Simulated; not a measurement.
# Fe (Im-3m): band-structure transport figures

Data:

```
Fe
1.0
   -1.41582     1.41582     1.41582
    1.41582    -1.41582     1.41582
    1.41582     1.41582    -1.41582
Fe
1
Direct
  0.00000   0.00000   0.00000
```
The run started spin-polarised and ended ferromagnetic, with 2.16 μB per cell.

Computed with PBE, rigid bands (plane waves, PAW, scalar-relativistic). Condition of this run: functional PBE, cell relaxed with it. Cell: cell and atoms relaxed with PBE.

```yaml
density of states at the Fermi level: 0.982 states/(eV·cell), both spins
bare Sommerfeld coefficient: 2.3 mJ/(mol of atoms·K²)
drude_plasma_energy: 6.7 eV
root-mean-square Fermi velocity: 4.5e5 m/s
resistivity times τ: 10.9 ×10⁻²² Ω·m·s
resistivity_times_mean_free_path: 5.5 ×10⁻¹⁶ Ω·m²
spin_polarisation_of_the_density_of_states: 0.51
spin polarisation of the conductivity (equal τ): 0.39
```

A metal at this level (no band gap); rigid bands, thermally averaged at 300 K, both spins. The ferromagnetic order is imposed at its 0 K moment, whatever the Curie temperature. Spin-orbit coupling is left out. τ is one relaxation time for all states; the product of resistivity and mean free path takes one path for all states instead.
